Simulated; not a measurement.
Consider Ga2O3 in the corundum structure (space group R-3c, No. 167; a = 5.0003 Å, c = 13.4488 Å (hexagonal axes)). Axes: x lies along a and z along c of the hexagonal cell.

Method: Kohn–Sham DFT with the PBEsol functional, run with PAW and 420 eV plane waves, no spin-orbit coupling.

The change: uniaxial strain ε_zz = −0.75 %, all other strain components held at zero, atoms relaxed at fixed cell.

Q: Predict the stress tensor and what it implies for the stiffness.

A: Stress of the strained cell less that of the base (GPa, compression positive):
```
   1.01    0.00    0.00
   0.00    1.01    0.00
   0.00    0.00    2.61
```

Then −Δσ_ii/ε with ε = -0.0075 gives relaxed-ion elastic constants: C33 ≈ 349 GPa, C13 ≈ 134 GPa and C23 ≈ 134 GPa.

No phonon test of stability was made.
